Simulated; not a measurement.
Start of a relaxation of (Ca,Ba)F2 alloy cell BaCaF4 (fluorite start), prepared with a machine-learned potential:

```
CELL_PARAMETERS angstrom
      0.00221     5.89305     5.90722
      5.90942     0.00000     5.90942
      5.90722     5.89305     0.00221
ATOMIC_POSITIONS crystal
  Ca 0.00000 0.00000 0.00000
  Ba 0.00000 0.00000 0.50000
  Ba 0.00000 0.50000 0.00000
  Ba 0.00000 0.50000 0.50000
  Ca 0.50000 0.00000 0.00000
  Ba 0.50000 0.00000 0.50000
  Ca 0.50000 0.50000 0.00000
  Ca 0.50000 0.50000 0.50000
  F  0.39445 0.39001 0.35535
  F  0.38917 0.36558 0.87968
  F  0.39445 0.86019 0.35535
  F  0.37968 0.86558 0.88917
  F  0.84193 0.38612 0.38584
  F  0.85535 0.36019 0.89445
  F  0.88584 0.88612 0.34193
  F  0.85535 0.89001 0.89445
  F  0.14465 0.10999 0.10555
  F  0.11416 0.11388 0.65807
  F  0.14465 0.63981 0.10555
  F  0.15807 0.61388 0.61416
  F  0.62032 0.13442 0.11083
  F  0.60555 0.13981 0.64465
  F  0.61083 0.63442 0.12032
  F  0.60555 0.60999 0.64465
```

Method: r2SCAN (plane waves to 500 eV, PAW). Scalar-relativistic, without spin–orbit coupling. Its k-point mesh 4×4×4, Fermi–Dirac width 0.01 eV.

Held fixed: nothing of the cell; free forces relaxed under 0.03 eV/Å.

What does it relax into, and how much energy is released?

The energy falls by 0.126 eV, and the end has space group Imma, which the start had and the run cannot lower.

```
CELL_PARAMETERS angstrom
      0.00284     5.79925     5.84680
      5.84964     0.00000     5.84964
      5.84680     5.79925     0.00284
ATOMIC_POSITIONS crystal
  Ca 0.00000 0.00000 0.00000
  Ba 0.00000 0.00000 0.50000
  Ba 0.00000 0.50000 0.00000
  Ba 0.00000 0.50000 0.50000
  Ca 0.50000 0.00000 0.00000
  Ba 0.50000 0.00000 0.50000
  Ca 0.50000 0.50000 0.00000
  Ca 0.50000 0.50000 0.50000
  F  0.39349 0.38922 0.35654
  F  0.38898 0.36599 0.87904
  F  0.39349 0.86075 0.35654
  F  0.37904 0.86599 0.88898
  F  0.84496 0.38540 0.38424
  F  0.85654 0.36075 0.89349
  F  0.88424 0.88540 0.34496
  F  0.85654 0.88922 0.89349
  F  0.14346 0.11078 0.10651
  F  0.11576 0.11460 0.65504
  F  0.14346 0.63925 0.10651
  F  0.15504 0.61460 0.61576
  F  0.62096 0.13401 0.11102
  F  0.60651 0.13925 0.64346
  F  0.61102 0.63401 0.12096
  F  0.60651 0.61078 0.64346
```
